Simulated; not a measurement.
## Relaxation of the atoms of Mg (P6_3/mmc, 2 atoms in the cell) at several settings

```xyz
2
Lattice="3.1612 0.0000 0.0000 -1.5806 2.7377 0.0000 0.0000 0.0000 5.1237" Properties=species:S:1:pos:R:3 pbc="T T T"
Mg     0.0000     1.8251     1.2809
Mg     1.5806     0.9126     3.8428
```

Base: the program with PBE, harder PAW files (source: dft). Its settings: basis.ecutwfc = 45.6 Ry; kpoints.mp_grid.grid = 16 16 9; hamiltonian.xc = pbe; hamiltonian.pseudopotentials = {kind: paw, source: dft}; scf.occupations.method = fermi_dirac; scf.occupations.width = 0.0073 Ry. Starting volume 22.17 Å³ per atom.

Each line gives the change from the base single point and the result:

- atoms moved at random; relax: default → atoms; relax.f_tol: default → 0.03 eV/Å: pressure 1.36 GPa; largest force (vector length) 0.009 eV/Å; relaxation steps 2; free energy against the base single point 0.0 meV/atom.
- atoms moved at random; relax: default → atoms; relax.f_tol: default → 0.1 eV/Å: pressure 1.37 GPa; largest force (vector length) 0.063 eV/Å; relaxation steps 2; free energy against the base single point 0.5 meV/atom.
- atoms moved at random; relax: default → atoms; relax.f_tol: default → 0.005 eV/Å: pressure 1.36 GPa; relaxation steps 3; free energy against the base single point 0.0 meV/atom.

The starting cell comes from a database of computed structures (which also holds hypothetical and non-ambient phases and stackings), without a prior relaxation at this level. Its lattice was rescaled by a random factor within 2.5 % of one. The program's pressure includes its estimate of the finite-basis (Pulay) stress.

Keys are those of the program.
